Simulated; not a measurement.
**Effect of W → Re on WSe2**

The parent structure is WSe2 in the 2H-MoS2 type structure (space group P6_3/mmc, No. 194; a = 3.2306 Å, c = 12.4119 Å; layered, stacked along the Cartesian z axis).

Now apply this change: Re takes the place of W on all its sites; the structure is relaxed again.

The values are results of PBEsol-D3(BJ), no SOC, not measurements. Γ-centred 17×17×4 mesh, Fermi–Dirac width 0.05 eV, for the changed cell.

| quantity | base | changed | shift |
|---|---|---|---|
| volume per atom | 18.70 Å³ | 17.64 Å³ | -1.055 Å³ |
| density | 10.12 g/cm³ | 10.80 g/cm³ | +0.68 g/cm³ |
| lattice parameter a | 3.231 Å | 3.117 Å | -0.114 Å |
| c/a ratio | 3.842 | 4.037 | +0.195 |
| space group | P6_3/mmc (No. 194) | P6_3/mmc (No. 194) | – |
| shortest interatomic distance | 2.511 Å | 2.514 Å | +0.003 Å |
| band gap | 0.67 eV | zero | – |

Final structure:

```
ReSe2
1.0
    3.11683     0.00000     0.00000
   -1.55841     2.69925     0.00000
    0.00000     0.00000    12.58195
Re Se
2 4
Cartesian
  0.00000   1.79950   3.14549
  1.55841   0.89975   9.43646
  0.00000   1.79950   7.68136
  1.55841   0.89975   1.39038
  1.55841   0.89975   4.90060
  0.00000   1.79950  11.19157
```

Cost of the whole job for the changed cell (relaxation, final SCF and bands): around 4 core-minutes (rough).

With W present, leaving out spin-orbit coupling can change the band edges. Whether these cells are dynamically stable was not tested. As relaxed here, ReSe2 is a hypothetical phase, not in the database extracts checked. The final runs are not spin-polarised. ReSe2 has a high density of states at the Fermi level and may be magnetic at this level.
